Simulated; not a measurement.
```
CELL_PARAMETERS angstrom
      4.06417     0.00000     0.00000
      0.00000     5.74176     0.00000
      0.00000     0.00000    29.87178
ATOMIC_POSITIONS crystal
  Ge 0.00000 0.99074 0.00725
  Ge 0.50000 0.23402 0.99916
  Ge 0.50000 0.45585 0.07048
  Ge 0.00000 0.70538 0.07045
  Ge 0.00000 0.96124 0.13848
  Ge 0.50000 0.21124 0.13891
  Ge 0.50000 0.46025 0.20696
  Ge 0.00000 0.71045 0.20696
  Ge 0.00000 0.96124 0.27544
  Ge 0.50000 0.21124 0.27502
  Ge 0.50000 0.45585 0.34345
  Ge 0.00000 0.70538 0.34348
  Ge 0.00000 0.99074 0.40668
  Ge 0.50000 0.23402 0.41477
  Mg 0.50000 0.51155 0.48454
  Se 0.00000 0.78634 0.48325
  Mg 0.00000 0.02788 0.55797
  Se 0.50000 0.29460 0.56009
  Mg 0.50000 0.52842 0.63349
  Se 0.00000 0.79660 0.63248
  Mg 0.00000 0.02671 0.70696
  Se 0.50000 0.29488 0.70696
  Mg 0.50000 0.52842 0.78044
  Se 0.00000 0.79660 0.78145
  Mg 0.00000 0.02788 0.85596
  Se 0.50000 0.29460 0.85384
  Mg 0.50000 0.51155 0.92939
  Se 0.00000 0.78634 0.93068
```

Levels used, each named beside its values: PBE (plane waves to 420 eV, PAW); HSE06 (plane waves to 420 eV, PAW); HSE06 with spin-orbit coupling (plane waves to 420 eV, PAW). Geometries and values that name no level are of the first. Values not marked SOC have no spin–orbit coupling; PBE gaps are too small against experiment. Its k-point mesh 8×6×1, Fermi–Dirac width 0.01 eV. HSE06 ran on meshes of its own (4×3×1, 5×4×5, 4×3×4); its edges and gaps are taken over the mesh and over extra points off it, mostly where PBE has its edges.

**Question.** This cell holds two materials in layers. Name them, and give its gap and band alignment.

**Answer.** A (110) superlattice of 7 layers of Ge and 7 of MgSe (both in the zinc blende type), in-plane lattice that of GaAs; the cell holds Ge14Mg7Se7 (MgSe held in this type, which need not be the stable form); the substrate's cell, relaxed on its own mesh, departs from cubic by 0.1 %. Offsets are the edge of MgSe less that of Ge.
```
Property                                                                                            Value
------------------------------------------------------------------------  -------------------------------
strain of bulk Ge held on this lattice, in plane and along the normal     -0.24 and -0.34 %, then +0.22 %
strain of bulk MgSe held on this lattice, in plane and along the normal   -4.13 and -4.23 %, then +4.22 %
PBE gap of the superlattice over the mesh and listed points off it                                0.14 eV
HSE06 gap of the superlattice over the mesh and listed points off it                              0.72 eV
HSE06+SOC gap of the superlattice over the mesh and listed points off it                          0.69 eV
valence offset with the HSE06 line-up                                                            -2.31 eV
conduction offset with the HSE06 line-up                                                         +0.77 eV
valence offset (HSE06+SOC)                                                                       -2.32 eV
conduction offset (HSE06+SOC)                                                                    +0.76 eV
alignment (HSE06+SOC)                                                                 type I (straddling)
```
